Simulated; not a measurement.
## Computed paths: interstitial H in monoclinic ZrO2 strained by +1.5 % along x and y, z held, charge state -1

Consider interstitial H in monoclinic ZrO2 strained by +1.5 % along x and y, z held, charge state -1. Calculation: PBE, PAW (plane waves to 420 eV).

Cell of 96 host sites held at the strained lattice (strain from the relaxed PBE one, atoms relaxed); the Γ point alone; Fermi-Dirac width 0.01 eV, spin-restricted; finite-size errors left in. Static, classical nuclei. The charge state is imposed; whether it is stable for some Fermi level was not computed. Sites that were not tried may lie lower. At the end site of the 2.02 Å hop, where H is bonded to an O at 0.98 Å, about 1.0 electron(s) of the cell lie at energies of the host's conduction band, so they may not be on the defect. That hop's backward barrier therefore starts from a state whose charge may be spread over the host, and should not be read as the barrier of a localised -1 defect.

Barriers: single points on a 2×2×2 k-point mesh shifted by half a step at the bands' geometries (they differ from the bands' own by up to 0.13 eV, and are uncertain by about as much).

```json
[
 {"Route": "one H atom jumps by itself", "Start site over the lowest site run (eV)": "0.00", "Hop (Å)": "2.88", "Forward barrier (eV)": "0.48", "Backward barrier (eV)": "0.48", "Neighbours at the start": "O at 2.17, O at 2.19, O at 2.21, O at 2.28; Zr at 2.02, Zr at 2.04, Zr at 2.45 Å", "Neighbours at the saddle": "2 O at 2.27, 2 O at 2.28; 2 Zr at 2.07 Å", "Saddle order": "not checked, on a symmetry element", "Forward, on the band's own sampling (eV)": "0.48"},
 {"Route": "one H atom jumps by itself", "Start site over the lowest site run (eV)": "0.00", "Hop (Å)": "2.02", "Forward barrier (eV)": "2.35", "Backward barrier (eV)": "0.63", "Neighbours at the start": "O at 2.17, O at 2.19, O at 2.21, O at 2.28; Zr at 2.02, Zr at 2.04, Zr at 2.45 Å", "Neighbours at the saddle": "O at 1.17, O at 2.19; Zr at 2.02 Å", "Saddle order": "not checked", "Forward, on the band's own sampling (eV)": "2.28"}
]
```

Paths come from climbing-image nudged elastic band runs. Of the routes that converged and passed our checks, the lowest saddle point lies 0.48 eV above the lowest of the sites run (one H atom jumps by itself); other sites, such as split forms, and other routes may lie lower. A band can be held on a symmetry element, so unchecked saddle points there may be too high. A further band (one H atom jumps by itself, 2.23 Å) gave 1.38 eV forward on its own sampling, 2.91 eV above the lowest site run, but at one of its points the charge lies in the host's bands or the defect's levels are part-filled, so it is not taken as a result. A further band (several atoms move together, H the farthest, 1.59 Å) gave 1.81 eV forward on its own sampling, 1.81 eV above the lowest site run, but at one of its points the charge lies in the host's bands or the defect's levels are part-filled, so it is not taken as a result.
